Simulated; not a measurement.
Start of a relaxation of a bare Co wire along [11-20], 19 atoms a period:

```xyz
19
Lattice="20.0000 0.0000 0.0000 0.0000 19.5000 0.0000 0.0000 0.0000 2.4900" Properties=species:S:1:pos:R:3 pbc="T T T"
Co     5.6872     9.7500     0.0000
Co     7.1248     7.7350     0.0000
Co     7.1248    11.7650     0.0000
Co     7.8436     5.7200     1.2450
Co     7.8436     9.7500     1.2450
Co     7.8436    13.7800     1.2450
Co     9.2812     7.7350     1.2450
Co     9.2812    11.7650     1.2450
Co    10.0000     5.7200     0.0000
Co    10.0000     9.7500     0.0000
Co    10.0000    13.7800     0.0000
Co    11.4376     7.7350     0.0000
Co    11.4376    11.7650     0.0000
Co    12.1564     5.7200     1.2450
Co    12.1564     9.7500     1.2450
Co    12.1564    13.7800     1.2450
Co    13.5940     7.7350     1.2450
Co    13.5940    11.7650     1.2450
Co    14.3128     9.7500     0.0000
```
Starting moments (μB, in the order of the record's atoms Co Co Co Co Co Co Co Co Co Co Co Co Co Co Co Co Co Co Co): 2.1 2.1 2.1 2.1 2.1 2.1 2.1 2.1 2.1 2.1 2.1 2.1 2.1 2.1 2.1 2.1 2.1 2.1 2.1.

The numbers are results of PBE (plane waves to 420 eV, PAW), not measurements. Mesh 1×1×26. Collinear spin, started with parallel moments. One-dimensional cell, images about 11 Å apart. An idealised model, cut from the bulk lattice. No Hubbard term is applied. Fermi–Dirac width 0.05 eV. Atoms and the period are free.

### Question
What does it relax into, and how much energy is released?

### Answer
The free energy falls by 0.443 eV a period.

```xyz
19
Lattice="20.0000 0.0000 0.0000 0.0000 19.5000 0.0000 0.0000 0.0000 2.4358" Properties=species:S:1:pos:R:3 pbc="T T T"
Co     5.7837     9.7500     0.0000
Co     7.0645     7.7648     0.0000
Co     7.0645    11.7352     0.0000
Co     7.8889     5.8316     1.2179
Co     7.8583     9.7500     1.2179
Co     7.8889    13.6684     1.2179
Co     9.2393     7.7269     1.2179
Co     9.2393    11.7731     1.2179
Co    10.0269     5.7701     0.0000
Co    10.0228     9.7500     0.0000
Co    10.0269    13.7299     0.0000
Co    11.4181     7.7303     0.0000
Co    11.4181    11.7697     0.0000
Co    12.1686     5.8101     1.2179
Co    12.2020     9.7500     1.2179
Co    12.1686    13.6899     1.2179
Co    13.5568     7.7567     1.2179
Co    13.5568    11.7433     1.2179
Co    14.2825     9.7500     0.0000
```
